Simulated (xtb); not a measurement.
xtb 6.7.1, GFN2-xTB: COc1cc2cc3sc(-c4ccc(-c5ccc6c(c5)C(C)(C)c5cc(C)ccc5-6)cc4)cc3cc2s1, 62 atoms. The geometry is a generated start, not checked to be a minimum at this level.

method: GFN2-xTB
--acc: 1 (default)
--etemp (K): 300 (default)
detailed input (--input): none: ANC optimiser, Lindh (1995) Hessian, microcycle=20, maxdispl=1.0, hlow=0.01 (default)
basis functions: 182
valence electrons: 176

The structure is relaxed from this start with --opt LEVEL for the levels crude, sloppy, loose, lax, normal, tight, vtight, extreme, once each. Up to the end of the extreme run atoms move by at most 0.97 Å along an axis.

Which level is enough to come within 1 meV of the tightest end point?

normal: 39 cycles against 94, ending 0.78 meV above.

| level | cycles | energy above the extreme run (meV) | gradient norm (eV/Å) |
|---|---|---|---|
| crude | 6 | 49 | 0.42 |
| sloppy | 13 | 13 | 0.12 |
| loose | 15 | 10 | 0.10 |
| lax | 20 | 6.0 | 0.087 |
| normal | 39 | 0.78 | 0.027 |
| tight | 47 | 0.37 | 0.0089 |
| vtight | 68 | 0.14 | 0.0031 |
| extreme | 94 | — | 0.0023 |
